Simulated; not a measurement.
zinc blende ZnSe, (001) cell, strained to ZnS (held in plane at the lattice of ZnS): strain -5.04 and -5.04 % in plane, +5.54 % along the normal after relaxing.

```xyz
4
Lattice="3.8493 0.0000 0.0000 0.0000 3.8493 0.0000 0.0000 0.0000 6.0504" Properties=species:S:1:pos:R:3 pbc="T T T"
Zn     0.0000     0.0000     0.0000
Se     1.9246     0.0000     1.5126
Zn     1.9246     1.9246     3.0252
Se     0.0000     1.9246     4.5378
```

Values marked by level come from PBE (plane waves to 420 eV, PAW); r2SCAN (plane waves to 500 eV, PAW); PBE with spin-orbit coupling (plane waves to 420 eV, PAW); HSE06 (plane waves to 420 eV, PAW); HSE06 with spin-orbit coupling (plane waves to 420 eV, PAW). Geometries and values that name no level are of the first. Values not marked SOC have no spin–orbit coupling; PBE gaps are too small against experiment. Its k-point mesh 8×8×5, Fermi–Dirac width 0.01 eV. HSE06 ran on meshes of its own (5×5×4, 5×5×3); its edges and gaps are taken over the mesh and over extra points off it, mostly where PBE has its edges.

All levels ran on one geometry.

```csv
level,mesh,gap (eV),valence edge over the mean potential (eV),conduction edge (eV)
PBE,8×8×5,1.14,1.94,3.08
r2SCAN,8×8×5,1.71,1.63,3.35
HSE06,5×5×4,2.26,1.30,3.56
PBE+SOC,8×8×5,1.01,2.07,3.08
HSE06+SOC,5×5×3,2.11,1.45,3.56
```
